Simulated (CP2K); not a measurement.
## CP2K run on N2 (P2_13, 8 atoms in the cell): self-consistent single point

Method of the run: PBE, GPW, DZVP-MOLOPT-SR-GTH basis, GTH-PBE potentials (GTH_POTENTIALS) in CP2K 2026.2.

Input:

```
&GLOBAL
  PROJECT calc
  RUN_TYPE ENERGY_FORCE
  PRINT_LEVEL LOW
&END GLOBAL
&FORCE_EVAL
  METHOD Quickstep
  STRESS_TENSOR ANALYTICAL
  &DFT
    BASIS_SET_FILE_NAME BASIS_MOLOPT
    POTENTIAL_FILE_NAME GTH_POTENTIALS
    &QS
      METHOD GPW
      EPS_DEFAULT 1E-10
    &END QS
    &MGRID
      CUTOFF 400
      REL_CUTOFF 60
      NGRIDS 5
    &END MGRID
    &SCF
      SCF_GUESS ATOMIC
      EPS_SCF 1E-6
      MAX_SCF 100
      ADDED_MOS 8
      &DIAGONALIZATION
        ALGORITHM STANDARD
      &END DIAGONALIZATION
      &MIXING
        METHOD BROYDEN_MIXING
        ALPHA 0.3
        NBUFFER 12
      &END MIXING
      &SMEAR ON
        METHOD FERMI_DIRAC
        ELECTRONIC_TEMPERATURE [K] 232.09
      &END SMEAR
    &END SCF
    &KPOINTS
      SCHEME MONKHORST-PACK 6 6 6
      GAMMA_CENTERED T
    &END KPOINTS
    &XC
      &XC_FUNCTIONAL PBE
      &END XC_FUNCTIONAL
    &END XC
    &PRINT
      &MO
        EIGENVALUES T
        OCCUPATION_NUMBERS T
        NDIGITS 8
        FILENAME mo
        &EACH
          QS_SCF 0
        &END EACH
        ADD_LAST NUMERIC
      &END MO
      &MULLIKEN OFF
      &END MULLIKEN
    &END PRINT
  &END DFT
  &SUBSYS
    &CELL
      A 5.81510000 0.00000000 0.00000000
      B 0.00000000 5.81510000 0.00000000
      C 0.00000000 0.00000000 5.81510000
      PERIODIC XYZ
    &END CELL
    &COORD
      SCALED
      N        0.06390000     0.06390000     0.06390000
      N        0.43610000     0.93610000     0.56390000
      N        0.56390000     0.43610000     0.93610000
      N        0.93610000     0.56390000     0.43610000
      N        0.95414000     0.95414000     0.95414000
      N        0.54586000     0.04586000     0.45414000
      N        0.45414000     0.54586000     0.04586000
      N        0.04586000     0.45414000     0.54586000
    &END COORD
    &KIND N
      BASIS_SET DZVP-MOLOPT-SR-GTH
      POTENTIAL GTH-PBE-q5
    &END KIND
  &END SUBSYS
  &PRINT
    &FORCES ON
    &END FORCES
    &STRESS_TENSOR ON
    &END STRESS_TENSOR
  &END PRINT
&END FORCE_EVAL
```

The program printed (abridged):

```
 GLOBAL| Method name                                                        CP2K
 GLOBAL| Project name                                                       calc
 GLOBAL| Run type                                                   ENERGY_FORCE

 TOTAL NUMBERS AND MAXIMUM NUMBERS

  Total number of            - Atomic kinds:                                   1
                             - Atoms:                                          8
                             - Shell sets:                                     8
                             - Shells:                                        40
                             - Primitive Cartesian functions:                 40
                             - Cartesian basis functions:                    112
                             - Spherical basis functions:                    104

  Maximum angular momentum of- Orbital basis functions:                        2
                             - Local part of the GTH pseudopotential:          2
                             - Non-local part of the GTH pseudopotential:      0

 SCF PARAMETERS         Density guess:                                    ATOMIC
                        max_scf:                                             100
                        max_diis:                                              4
                        eps_scf:                                        1.00E-06
                        eps_diis:                                       1.00E-01
                        eps_eigval:                                     1.00E-05
                        level_shift [a.u.]:                             0.000000
                        added MOs                                         8    0
                        Mixing method:                            BROYDEN_MIXING
                                                charge density mixing in g-space
                        Smear method:                                FERMI_DIRAC
                        Electronic temperature [K]:                        232.1
                        Electronic temperature [a.u.]:                  7.35E-04
                        Accuracy threshold:                             1.00E-10
                        No outer SCF

 Extrapolation method: initial_guess

 Number of electrons:                                                         40
 Number of occupied orbitals:                                                 20
 Number of molecular orbitals:                                                28

 Number of orbital functions:                                                104
 Number of independent orbital functions:                                    104

 SCF WAVEFUNCTION OPTIMIZATION

  Step     Update method      Time    Convergence         Total energy    Change
     1 NoMix/Diag. 0.30E+00      -     0.55853662       -78.5817815731 -7.86E+01
     2 Broy./Diag. 0.30E+00      -     0.06159010       -75.9416802715  2.64E+00
     3 Broy./Diag. 0.30E+00      -     0.09125760       -78.6995453754 -2.76E+00
     4 Broy./Diag. 0.30E+00      -     0.01125804       -79.8132919061 -1.11E+00
     5 Broy./Diag. 0.30E+00      -     0.00089302       -79.5783513744  2.35E-01
     6 Broy./Diag. 0.30E+00      -     0.00007727       -79.5837952837 -5.44E-03
     7 Broy./Diag. 0.30E+00      -     0.00038418       -79.5808052862  2.99E-03
     8 Broy./Diag. 0.30E+00      -     0.00000406       -79.5833164217 -2.51E-03
     9 Broy./Diag. 0.30E+00      -     0.00000941       -79.5833933177 -7.69E-05
    10 Broy./Diag. 0.30E+00      -     0.00000062       -79.5834791049 -8.58E-05

  *** SCF run converged in    10 steps ***

  Electronic density on regular grids:        -39.9999999999        0.0000000001
  Core density on regular grids:               39.9999999984       -0.0000000016
  Total charge density on r-space grids:       -0.0000000015
  Total charge density g-space grids:          -0.0000000015

  Overlap energy of the core charge distribution:               0.00000926982250
  Self energy of the core charge distribution:               -198.80495071796318
  Core Hamiltonian energy:                                     56.68088744235305
  Hartree energy:                                              82.15405276179897
  Exchange-correlation energy:                                -19.61347786090774
  Electronic entropic energy:                                  -0.00000000000000
  Fermi energy:                                                -0.16620608815859

  Total energy:                                               -79.58347910489640
  Total energy (extrapolated to T->0):                        -79.58347910489640

 ENERGY| Total FORCE_EVAL ( QS ) energy [hartree]            -79.583491253447832

 FORCES| Atomic forces [hartree/bohr]
 FORCES|   Atom     x               y               z               |f|
 FORCES|      1  2.34132629E-02  2.34132629E-02  2.34132629E-02   4.05529610E-02
 FORCES|      2 -2.34132629E-02 -2.34132629E-02  2.34132629E-02   4.05529610E-02
 FORCES|      3  2.34132629E-02 -2.34132629E-02 -2.34132629E-02   4.05529610E-02
 FORCES|      4 -2.34132629E-02  2.34132629E-02 -2.34132629E-02   4.05529610E-02
 FORCES|      5 -2.25486471E-02 -2.25486471E-02 -2.25486471E-02   3.90554025E-02
 FORCES|      6  2.25486471E-02  2.25486471E-02 -2.25486471E-02   3.90554025E-02
 FORCES|      7 -2.25486471E-02  2.25486471E-02  2.25486471E-02   3.90554025E-02
 FORCES|      8  2.25486471E-02 -2.25486471E-02  2.25486471E-02   3.90554025E-02
 FORCES| Sum     3.96571664E-13  3.79252185E-13  3.99680289E-13
 FORCES| Total atomic force                                       6.78856125E-13

 STRESS| Analytical stress tensor [bar]
 STRESS|                        x                   y                   z
 STRESS|      x        2.54366458038E+04  -1.96949093131E-06  -1.95848219631E-06
 STRESS|      y       -1.96949093131E-06   2.54366458039E+04  -1.95685852484E-06
 STRESS|      z       -1.95848219631E-06  -1.95685852484E-06   2.54366458039E+04
 STRESS| 1/3 Trace                                             2.54366458039E+04
```

The run converged in 10 iterations.

The starting cell comes from a database of computed structures (which also holds hypothetical and non-ambient phases and stackings), without a prior relaxation at this level. Values carry the incompleteness of an atom-centred basis. Forces in this geometry exceed 1 eV/Å.
